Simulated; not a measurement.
Take Cs in the bcc (W type) structure (space group Im-3m, No. 229; a = 6.1570 Å; relaxed with 0.1 eV smearing) as the base. Axes: x, y, z lie along the cube axes.

(Cell as relaxed with PBE.)

Levels (PAW): PBE (420 eV, no spin-orbit coupling); r2SCAN (500 eV, no spin-orbit coupling).

Each level relaxes its own structure.

```
base                       PBE     r2SCAN
-------------------  ---------  ---------
volume per atom      116.70 Å³  123.55 Å³
lattice parameter a    6.157 Å    6.275 Å
band gap                  zero       zero
```

Now apply this change: tensile biaxial strain of 0.67 % in the plane normal to [110], as in epitaxy on a mismatched substrate; the out-of-plane cell vector and the atoms relax.

| quantity | PBE | r2SCAN |
|---|---|---|
| energy relative to the base (free energy F) | +0.1 meV/atom | [?] |
| volume per atom | 117.87 Å³ | [?] |
| mean in-plane stress (compression positive) | 0.0 GPa | [?] |

Predict the r2SCAN column.


- energy relative to the base (free energy F), r2SCAN: +0.2 meV/atom
- volume per atom, r2SCAN: 124.80 Å³
- mean in-plane stress (compression positive), r2SCAN: 0.0 GPa

PBE's volume per atom lies 6.922 Å³ below r2SCAN's (5.5 %); the two agree on the in-plane stress. Neither level is exact; r2SCAN is the comparison here, not a measurement.

No phonon test of stability was made. All final runs are without spin polarisation.
